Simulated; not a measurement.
The parent structure is KCl in the rock salt structure (space group Fm-3m, No. 225; a = 6.244 Å). Axes: x, y, z lie along the cube axes.

Level of theory: PBEsol, spin-orbit coupling left out.

Strains are applied to the cell and any free atomic positions relax.

One change was made to it. Results:

The energy grows by 1.2 meV/atom; the electron mass goes from 0.43 mₑ (at Γ) to 0.44 mₑ along x, 0.45 mₑ along y, 0.42 mₑ along z (at Γ).

**Question.** Name the change that was made.
A) strain tensor (xx, yy, zz, yz, xz, xy) = (−0.38, −1.14, +1.42, +0.08, +0.10, −0.18) %
B) isotropic strain +4.20 %
C) isotropic strain −4.84 %

**Answer.** A, strain tensor (xx, yy, zz, yz, xz, xy) = (−0.38, −1.14, +1.42, +0.08, +0.10, −0.18) %. For comparison, the energy relative to the base in the other runs: isotropic strain −4.84 % gives +45 meV/atom; isotropic strain +4.20 % gives +24 meV/atom.

The levels and masses belong to the bands next to the band gap. Effective masses come from finite differences of ±0.01 Å⁻¹. No phonon test of stability was made.
